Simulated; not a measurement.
**WSi2: response to strain**

Take WSi₂ (space group I4/mmm, No. 139; relaxed with 0.1 eV smearing) as the base.

```xyz
3
Lattice="-1.6146 1.6146 3.9351 1.6146 -1.6146 3.9351 1.6146 1.6146 -3.9351" Properties=species:S:1:pos:R:3 pbc="T T T"
W      0.0000     0.0000     0.0000
Si     0.0000     0.0000     2.6327
Si     0.0000     0.0000     5.2375
```

Cartesian axes are those of the cell as printed.

Strains are applied to the cell and any free atomic positions relax; under biaxial strain the out-of-plane vector relaxes too; under stress the whole cell relaxes.

Level of theory: Kohn–Sham DFT with the PBE functional, run with PAW and 420 eV plane waves, no spin-orbit coupling, earlier PAW set.

Notes on the quantities. energy relative to the base: free energy F.

```json
[
 {"change": "base", "energy relative to the base": "0 meV/atom", "volume per atom": "13.68 Å³", "space group": "I4/mmm (No. 139)"},
 {"change": "biaxial strain −1.64 %, plane normal [001], relaxed out of plane", "energy relative to the base": "[?]", "volume per atom": "[?]", "space group": "I4/mmm (No. 139)"},
 {"change": "biaxial strain +0.53 %, plane normal [001], relaxed out of plane", "energy relative to the base": "+1.2 meV/atom", "volume per atom": "13.80 Å³", "space group": "I4/mmm (No. 139)"},
 {"change": "uniaxial stress, 8 GPa tension along z", "energy relative to the base": "+6.2 meV/atom", "volume per atom": "13.84 Å³", "space group": "I4/mmm (No. 139)"},
 {"change": "uniaxial stress, 0.5 GPa compression along z", "energy relative to the base": "0.0 meV/atom", "volume per atom": "13.67 Å³", "space group": "I4/mmm (No. 139)"},
 {"change": "uniaxial stress, 8 GPa compression along x", "energy relative to the base": "+7.0 meV/atom", "volume per atom": "13.51 Å³", "space group": "Immm (No. 71)"}
]
```

Question: What belongs in the blanks?

Answer: 
- biaxial strain −1.64 %, plane normal [001], relaxed out of plane, energy relative to the base: +12 meV/atom
- biaxial strain −1.64 %, plane normal [001], relaxed out of plane, volume per atom: 13.32 Å³

Stability under load was not tested beyond the relaxation. All final runs are without spin polarisation.
